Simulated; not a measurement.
# Y-slab (√3×√3) on MoTe2 (√3×√3), started at parallel, no shift (MoTe2 trigonal-prismatic (1H); layers strained to one cell); the local minimum reached from a spacing of 2.9 Å, and another start can end elsewhere

Level of theory: PBE+D3(BJ) (plane waves to 420 eV, PAW). Spin–orbit coupling is left out; the runs are not spin-polarised; with elements this heavy it can move edges by tenths of an eV. Its k-point mesh 6×6×1, Fermi–Dirac width 0.05 eV. A dipole correction is on.

gap between facing atomic planes: 2.41 Å
step of the vacuum level across the stack (top less bottom): -0.60 eV
in-plane strain of Y-slab against the same thin slab relaxed alone: -1.1 %
interaction energy of the frozen layers: -126.4 meV/Å²
interaction energy without the D3 term at this geometry: -78.0 meV/Å²
work functions of the lower and upper faces: 3.93 and 3.33 eV
estimate of the barrier from a rigid shift of the sheet's edges: withheld, since binding this strong or this close can mix the sheet's bands with the metal's
work function of the free Y-slab face: 3.35 eV
electron barrier by the Schottky–Mott rule, from the layers frozen as in the stack: -0.22 eV

```xyz
21
Lattice="6.0684 0.0000 0.0000 -3.0342 5.2554 0.0000 0.0000 0.0000 32.9500" Properties=species:S:1:pos:R:3 pbc="T T T"
Te    -1.0114     5.2554     9.2096
Te     2.0228     3.5036     9.2096
Te    -1.0114     1.7518     9.2096
Mo     1.0114     1.7518    11.0280
Mo     1.0114     5.2554    11.0280
Mo    -2.0228     3.5036    11.0280
Te    -1.0114     5.2554    12.8764
Te     2.0228     3.5036    12.8764
Te    -1.0114     1.7518    12.8764
Y      1.0114     1.7518    15.2851
Y      1.0114     5.2554    15.2851
Y     -2.0228     3.5036    15.2851
Y     -1.0114     5.2554    18.1319
Y      2.0228     3.5036    18.1319
Y     -1.0114     1.7518    18.1319
Y      1.0114     1.7518    21.0115
Y      1.0114     5.2554    21.0115
Y     -2.0228     3.5036    21.0115
Y     -1.0114     5.2554    23.8274
Y      2.0228     3.5036    23.8274
Y     -1.0114     1.7518    23.8274
```
